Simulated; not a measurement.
Consider HgS in the zinc blende structure (space group F-43m, No. 216; a = 5.876 Å).

The change: full substitution Hg → Cd, then cell and atoms are relaxed.

Levels (PAW): PBEsol (420 eV, spin-orbit coupling left out); r2SCAN (500 eV, no spin-orbit coupling).

The geometry is relaxed with PBEsol.

| Property | Value |
|---|---|
| PBEsol band gap | 1.01 eV |
| PBEsol gap character | direct at Γ |
| PBEsol electron mass | 0.11 mₑ (at Γ) |

Q: Predict the band gap, gap character and electron mass from r2SCAN.

A: The band gap grows by 0.594 eV to 1.61 eV; the gap character remains direct at Γ; the electron mass becomes 0.15 mₑ (at Γ) (PBEsol: 0.11 mₑ (at Γ)).

Single points use the geometry relaxed with PBEsol. Effective masses come from finite differences of ±0.01 Å⁻¹. No phonon test of stability was made. All final runs are without spin polarisation.
